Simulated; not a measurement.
Antifluorite Na₂O was calculated with r²SCAN-D4 (PAW).

Numerical settings: plane-wave cutoff 560 eV, 10×10×10 k mesh, Fermi–Dirac smearing 0.01 eV, scalar-relativistic PAW data made under PBE.

On both sides of the equilibrium volume: at 13.495 Å³/atom the pressure is 1.12 GPa and the direct gap at Γ 2.738 eV; at 14.046 Å³/atom they are -1.01 GPa and 2.572 eV. The fitted bulk modulus is 53.2 GPa.

**Question.** Work out the volume deformation potential of this gap and its pressure coefficient, in two ways.

**Answer.** a_V = dE_g/d ln V = (2.572 − 2.738)/ln(14.046/13.495) = -4.15 eV. Since dP = −B d ln V, dE_g/dP = −a_V/B = 78 meV/GPa. Straight from the pressures: (2.738 − 2.572)/(1.12 − (-1.01)) = 78 meV/GPa. At this level and over this range the gap at Γ widens under pressure.
